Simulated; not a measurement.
Starting structure for the (001) surface of zinc-blende GaSb, α2(2x4): one Sb dimer on top, one in the trench (bottom of the slab: anion dimers, one H a dimer).

```
CELL_PARAMETERS angstrom
      8.78596     0.00000     0.00000
      0.00000    17.57192     0.00000
      0.00000     0.00000    29.50000
ATOMIC_POSITIONS crystal
  Sb 0.00000 0.04194 0.32787
  Sb 0.00000 0.20806 0.32787
  Sb 0.00000 0.54194 0.32787
  Sb 0.00000 0.70806 0.32787
  Sb 0.50000 0.04194 0.32787
  Sb 0.50000 0.20806 0.32787
  Sb 0.50000 0.54194 0.32787
  Sb 0.50000 0.70806 0.32787
  Ga 0.25000 0.00000 0.37307
  Ga 0.25000 0.25000 0.37307
  Ga 0.25000 0.50000 0.37307
  Ga 0.25000 0.75000 0.37307
  Ga 0.75000 0.00000 0.37307
  Ga 0.75000 0.25000 0.37307
  Ga 0.75000 0.50000 0.37307
  Ga 0.75000 0.75000 0.37307
  Sb 0.25000 0.12500 0.42572
  Sb 0.25000 0.37500 0.42572
  Sb 0.25000 0.62500 0.42572
  Sb 0.25000 0.87500 0.42572
  Sb 0.75000 0.12500 0.42572
  Sb 0.75000 0.37500 0.42572
  Sb 0.75000 0.62500 0.42572
  Sb 0.75000 0.87500 0.42572
  Ga 0.00000 0.12500 0.47837
  Ga 0.00000 0.37500 0.47837
  Ga 0.00000 0.62500 0.47837
  Ga 0.00000 0.87500 0.47837
  Ga 0.50000 0.12500 0.47837
  Ga 0.50000 0.37500 0.47837
  Ga 0.50000 0.62500 0.47837
  Ga 0.50000 0.87500 0.47837
  Sb 0.00000 0.00000 0.53102
  Sb 0.00000 0.25000 0.53102
  Sb 0.00000 0.50000 0.53102
  Sb 0.00000 0.75000 0.53102
  Sb 0.50000 0.00000 0.53102
  Sb 0.50000 0.25000 0.53102
  Sb 0.50000 0.50000 0.53102
  Sb 0.50000 0.75000 0.53102
  Ga 0.25000 0.00000 0.58367
  Ga 0.25000 0.25000 0.58367
  Ga 0.25000 0.50000 0.58367
  Ga 0.25000 0.75000 0.58367
  Ga 0.75000 0.00000 0.58367
  Ga 0.75000 0.25000 0.58367
  Ga 0.75000 0.50000 0.58367
  Ga 0.75000 0.75000 0.58367
  Sb 0.25000 0.12500 0.63632
  Sb 0.25000 0.37500 0.63632
  Sb 0.33388 0.62500 0.63632
  Sb 0.25000 0.87500 0.63632
  Sb 0.75000 0.12500 0.63632
  Sb 0.75000 0.37500 0.63632
  Sb 0.66612 0.62500 0.63632
  Sb 0.75000 0.87500 0.63632
  Ga 0.00000 0.15070 0.68897
  Ga 0.00000 0.29789 0.67408
  Ga 0.00000 0.87500 0.68897
  Ga 0.50000 0.15070 0.68897
  Ga 0.50000 0.29789 0.67408
  Ga 0.50000 0.87500 0.68897
  Sb 0.08388 0.00000 0.72821
  Sb 0.41612 0.00000 0.72821
  H  0.00000 0.00689 0.27179
  H  0.00000 0.50689 0.27179
  H  0.50000 0.00689 0.27179
  H  0.50000 0.50689 0.27179
```

These are PBE (plane waves to 420 eV, PAW) values and carry that method's errors.

Model: 68-atom slab, 13.5 Å thick at the start with caps and adatoms (thin: gaps and levels are the slab's own), 3x2x1 mesh, Fermi-Dirac 0.025 eV, dipole correction, 16 atoms held, the rest relaxed; no symmetry held; no spin, no spin-orbit, no U. Held atoms (counted from 1): 17, 18, 19, 20, 21, 22, 23, 24, 25, 26, 27, 28, 29, 30, 31, 32.

### Question
Which atoms move most when this structure relaxes, how far, and what energy is gained?

### Answer
the energy falls by 3.70 eV. It is one candidate, not shown to be the stable structure of the face. Moves over a fifth of the largest (Å, atoms counted from 1):

```tsv
atom	Δx	Δy	Δz
Ga62	-0.13	1.02	-0.27
Ga59	0.14	1.01	-0.29
Sb64	0.00	0.66	0.45
Sb63	-0.01	0.65	0.44
Sb49	0.00	0.08	-0.39
Sb2	0.00	0.16	-0.35
Sb4	0.00	0.17	-0.34
Sb6	0.00	0.16	-0.33
Sb8	0.00	0.17	-0.33
Ga57	0.13	-0.10	-0.28
Ga60	-0.13	-0.10	-0.26
Ga44	0.09	-0.26	0.01
Ga42	0.00	0.17	-0.18
H66	0.02	0.25	0.02
H68	-0.02	0.25	0.03
H67	0.00	0.24	0.03
Ga48	-0.08	-0.18	0.13
Sb55	0.01	-0.04	0.23
H65	0.01	0.23	0.02
Sb56	-0.01	0.08	0.20
```

Path of the relaxation:

```
step  E − E_final (eV)
----  ----------------
1                3.696
3                1.237
4                0.652
6                0.100
7                0.015
9                0.009
10               0.000
12               0.000
```
